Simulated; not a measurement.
Consider TiO₂ in the rutile structure (space group P4_2/mnm, No. 136).

```
TiO2
1.0
    4.59117     0.00000     0.00000
    0.00000     4.59117     0.00000
    0.00000     0.00000     2.93906
Ti O
2 4
Direct
  0.00000   0.00000   0.00000
  0.50000   0.50000   0.50000
  0.30444   0.30444   0.00000
  0.80444   0.19556   0.50000
  0.19556   0.80444   0.50000
  0.69556   0.69556   0.00000
```

Method: PBEsol, no spin-orbit coupling.

Carriers are added at fixed cell with a uniform background; the Fermi–Dirac width is that of 300 K.

One change was made to it. Results:

The Fermi level relative to the doped band's edge (positive inside the band; to 0.05 eV) is +0.75 eV; the gap character stays direct at Γ; the gap between the host's bands rises by 0.35 eV, from 1.87 eV to 2.22 eV.

Question: Which change produced these results?
A) holes 2.0×10^22 cm⁻³
B) electrons 2.0×10^21 cm⁻³
C) holes 3.0×10^21 cm⁻³
D) electrons 7.0×10^21 cm⁻³

Answer: A, holes 2.0×10^22 cm⁻³. For comparison, the Fermi level from band edge in the other runs: holes 3.0×10^21 cm⁻³ gives +0.35 eV; electrons 7.0×10^21 cm⁻³ gives +0.20 eV; electrons 2.0×10^21 cm⁻³ gives +0.10 eV.

Carriers are added with a uniform compensating background; total energy and stress of such cells depend on the potential's zero and are not compared; many-body gap narrowing is missing at this level. Whether these cells are dynamically stable was not tested. The final runs are not spin-polarised.
